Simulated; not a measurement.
**What tensor shear ε_xz = +3.38 % does to Sc2Si2O7**

Start from Sc2Si2O7 (space group C2/m, No. 12).

```xyz
11
Lattice="3.2397 -4.2443 0.0000 3.2397 4.2443 0.0000 -1.0295 0.0000 4.5812" Properties=species:S:1:pos:R:3 pbc="T T T"
Sc     3.2397     1.6167     0.0000
Sc     3.2397    -1.6167     0.0000
Si     1.0457     0.0000     1.8658
Si     4.4041     0.0000     2.7153
O      4.1360    -1.3482     3.6106
O      1.3138     1.3482     0.9706
O      1.3138    -1.3482     0.9706
O      4.1360     1.3482     3.6106
O     -0.5148     0.0000     2.2906
O      3.6208     0.0000     1.2762
O      1.8290     0.0000     3.3049
```

Cartesian axes are those of the cell as printed.

It is then changed as follows: tensor shear ε_xz = +3.38 % (engineering shear γ = 0.0676), atoms relaxed at fixed cell.

Level of theory: PBEsol (PAW, without spin-orbit coupling). k-mesh 5×5×6 (Γ-centred); smearing 0.05 eV (Fermi–Dirac).

```csv
quantity,base,changed,shift
volume per atom,11.45 Å³,11.44 Å³,-0.01 Å³
shortest interatomic distance,1.617 Å,1.611 Å,-0.006 Å
energy relative to the base (free energy F),0 meV/atom,+15 meV/atom,+15 meV/atom
"pressure (mean of the normal stresses, compression positive)",0.0 kbar,-6.0 kbar,-6.0 kbar
band gap (an upper bound: an edge found on the path is not a true extremum; the base alone),4.43 eV,4.19 eV,-0.24 eV
largest internal atomic displacement,–,0.044 Å,–
"stress (xx, yy, zz, yz, xz, xy; compression positive)",–,"(0.62, -1.86, -0.55, 0.00, -6.05, 0.00) GPa",–
```

Cost of the whole job for the changed cell (relaxation, final SCF and bands): roughly 2.2 core-minutes.

The cells carry an imposed strain or load. No phonon test of stability was made. All final runs are without spin polarisation.
